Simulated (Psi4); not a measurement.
Psi4 1.11, HF/def2-svp, scf_type pk: hexafluorobenzene (Fc1c(F)c(F)c(F)c(F)c1F), 12 atoms. The geometry is a generated start, not checked to be a minimum at this level.

- task: energy
- method: scf
- basis: def2-svp
- memory: 7 GB
- e_convergence: 1e-08
- d_convergence: 1e-07
- guess: auto, which took SAD (default)
- diis_max_vecs: 10 (default)
- scf_initial_accelerator: adiis (default)
- basis functions: 168

```xyz
12

F      2.6633     0.5511     0.1333
C      1.3623     0.2817     0.0679
C      0.9283    -1.0390    -0.0239
F      1.8133    -2.0306    -0.0469
C     -0.4342    -1.3202    -0.0917
F     -0.8494    -2.5802    -0.1791
C     -1.3623    -0.2817    -0.0677
F     -2.6629    -0.5506    -0.1323
C     -0.9279     1.0384     0.0237
F     -1.8140     2.0299     0.0454
C      0.4345     1.3207     0.0918
F      0.8491     2.5806     0.1795
```
Charge 0, spin multiplicity 1.

The reference run uses exact four-centre integrals (scf_type = pk). One run each, on a shared machine, so no times are given.

Settings tried, all else as in the reference:
- scf_type = direct, screening = csam (default), ints_tolerance = 1e-05
- scf_type = direct, screening = csam (default), ints_tolerance = 1e-09
- scf_type = direct, screening = csam (default), ints_tolerance = 1e-07
- scf_type = direct, screening = density, ints_tolerance = 1e-07
- scf_type = direct, screening = density, ints_tolerance = 1e-09

**Question.** Sort the settings: which keep to the reference within 1.0 meV/atom in energy, and which don't?

**Answer.** Within it: scf_type = direct, screening = density, ints_tolerance = 1e-09; scf_type = direct, screening = csam (default), ints_tolerance = 1e-09; scf_type = direct, screening = density, ints_tolerance = 1e-07; scf_type = direct, screening = csam (default), ints_tolerance = 1e-07. Outside: scf_type = direct, screening = csam (default), ints_tolerance = 1e-05.

| setting | energy against the reference |
|---|---|
| scf_type = direct, screening = density, ints_tolerance = 1e-09 | under 0.001 meV/atom |
| scf_type = direct, screening = csam (default), ints_tolerance = 1e-09 | under 0.001 meV/atom |
| scf_type = direct, screening = density, ints_tolerance = 1e-07 | −0.0028 meV/atom |
| scf_type = direct, screening = csam (default), ints_tolerance = 1e-07 | −0.0087 meV/atom |
| scf_type = direct, screening = csam (default), ints_tolerance = 1e-05 | −2.2 meV/atom |

Total energies are compared; such shifts often cancel in part in energy differences. Also tried and not ranked: scf_type = direct, screening = density, ints_tolerance = 1e-05 (ended without SCF convergence in 100 iterations). The tolerance is a choice made for this comparison.
